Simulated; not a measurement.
**BeO: point defects**

The parent structure is an 8-atom supercell of BeO in the wurtzite structure (space group P6_3mc, No. 186) at its relaxed geometry.

```xyz
8
Lattice="4.0677 -2.3485 0.0000 1.3559 2.3485 0.0000 0.0000 0.0000 4.4046" Properties=species:S:1:pos:R:3 pbc="T T T"
Be     1.3559     0.7828     0.0066
Be     4.0677     0.7828     0.0066
Be     4.0677    -0.7828     2.2088
Be     1.3559    -0.7828     2.2088
O      1.3559     0.7828     2.7472
O      4.0677     0.7828     2.7472
O      4.0677    -0.7828     0.5449
O      1.3559    -0.7828     0.5449
```

One neutral defect a cell, atoms relaxed at fixed cell.

All numbers come from PBE (plane waves to 420 eV, PAW, no spin-orbit coupling).

```tsv
variant	pressure	largest displacement of a host atom from its site in the perfect cell
perfect supercell	0.0 GPa	–
O vacancy, symmetric start	-6.5 GPa	0.04 Å
O interstitial (started 1.73 Å from the nearest host atom)	(withheld)	(withheld)
Be vacancy	6.4 GPa	0.27 Å
S on a O site	52.2 GPa	0.34 Å
O interstitial (started 1.66 Å from the nearest host atom), symmetric start	44.0 GPa	0.57 Å
```

Task: Complete the table.

Result: 
- O interstitial (started 1.73 Å from the nearest host atom), pressure: 42.2 GPa
- O interstitial (started 1.73 Å from the nearest host atom), largest displacement of a host atom from its site in the perfect cell: 1.12 Å

The magnetic state is the one reached from the starting moments; the real material's order can differ, and small cells can't hold many antiferromagnetic ones. In so small a cell the defect repeats every few ångströms: this is an ordered compound, not a dilute defect. A case with no gap was solved on a k-mesh chosen for an insulator, which is coarse for it. Defects with a symmetric start kept the site's symmetry and may sit on a saddle; the others started slightly shaken. Starting moments died away, wholly or in part, for O vacancy, O interstitial (started 1.73 Å from the nearest host atom), S on a O site and O interstitial (started 1.66 Å from the nearest host atom); another magnetic solution may exist.

The program is a quantum-chemistry and plane-wave code.
